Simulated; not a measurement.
Consider PtSe2 in the CdI2 type structure (space group P-3m1, No. 164; layered; relaxed with 0.1 eV smearing).

```
PtSe2
1.0
    3.73853     0.00000     0.00000
   -1.86927     3.23766     0.00000
    0.00000     0.00000     4.63504
Pt Se
1 2
Direct
  0.00000   0.00000   0.00000
  0.33333   0.66667   0.27201
  0.66667   0.33333   0.72799
```

Cartesian axes are those of the cell as printed.

All numbers come from Kohn–Sham DFT with the PBEsol-D3(BJ) functional, run with PAW and 420 eV plane waves, no SOC.

Base values:

| Property | Value |
|---|---|
| Pressure | 0.0 GPa |
| Band gap | zero |
| Shortest interatomic distance | 2.500 Å |

The change: the cell is stretched by 1.00 % along x with no lateral relaxation; the atoms relax in the strained cell.

### Question
What happens to the pressure, energy relative to the base, band gap and shortest interatomic distance?

### Answer
The pressure (mean of the normal stresses, compression positive) goes from zero to -1.1 GPa; the energy rises by 1.3 meV/atom; the band gap remains zero; the shortest interatomic distance remains 2.500 Å.

Stability against distortions was not tested. The final runs are not spin-polarised.
